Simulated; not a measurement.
The slab is Si(100) 2x1 dimer surface, one row of 4 dimers, 5 layers, bottom layer H-capped and fixed, every top atom capped by H; cell 7.7 x 15.3 Å; two neighbouring H replaced by OH; about 5 Å thick over the host's atoms, 24 atoms held; the lower dihydride is canted and the layers over it are shifted sideways by a few tenths of an Å, alike in all states. The numbers are results of PBE-D3(BJ) (plane waves to 420 eV, PAW), not measurements. Sampling: 2x1x1 k points. The slab states were run without spin polarisation. No Hubbard U. Slab thickness, cell and mesh are as stated and are not converged limits. Each barrier is the saddle point's height over the relaxed start (climbing-image NEB, finished by a saddle search where needed); no vibrational corrections are included. The saddle order is not shown. The ends were relaxed from one prepared geometry each.

Elementary step: the surface fragment of DMZ exchanges a second ligand with a neighbouring O-H group, starting from the surface left by an earlier step (DMZ exchanges a ligand with a surface O-H group and alkane forms), after CH4 has left.

Start:

```
atom     x (Å)  y (Å)   z (Å)
------  ------  -----  ------
Si(32)   1.673  8.315   7.604
O(62)   -3.082  8.263   9.219
O(64)    1.060  8.280   9.181
H(65)    1.758  8.312   9.855
Zn(a0)  -1.869  7.231  10.058
C(a5)   -0.740  6.126  11.120
H(a6)   -0.005  5.638  10.469
H(a7)   -0.207  6.742  11.856
H(a8)   -1.323  5.360  11.646
```

End:

```
atom     x (Å)  y (Å)   z (Å)
------  ------  -----  ------
Si(32)   1.637  8.313   7.683
O(62)   -2.743  8.291   9.142
O(64)    0.826  8.294   9.141
H(65)   -0.052  6.419  10.922
Zn(a0)  -0.959  8.259   9.140
C(a5)   -0.959  5.836  11.129
H(a6)   -0.957  4.938  10.502
H(a7)   -0.961  5.551  12.186
H(a8)   -1.868  6.416  10.919
```

Question: Give the geometry at the top of the path.

Answer: 
```
atom    x (Å)  y (Å)  z (Å)
------  -----  -----  -----
Si(32)   1.63   8.32   7.66
O(62)   -2.87   8.29   9.19
O(64)    0.80   8.33   9.12
H(65)    0.56   7.43   9.97
Zn(a0)  -1.14   7.89   9.56
C(a5)   -0.10   6.60  10.91
H(a6)    0.41   5.69  10.58
H(a7)    0.37   6.99  11.82
H(a8)   -1.12   6.28  11.20
```
It lies 1.16 eV over the start.

Here DMZ is dimethylzinc.
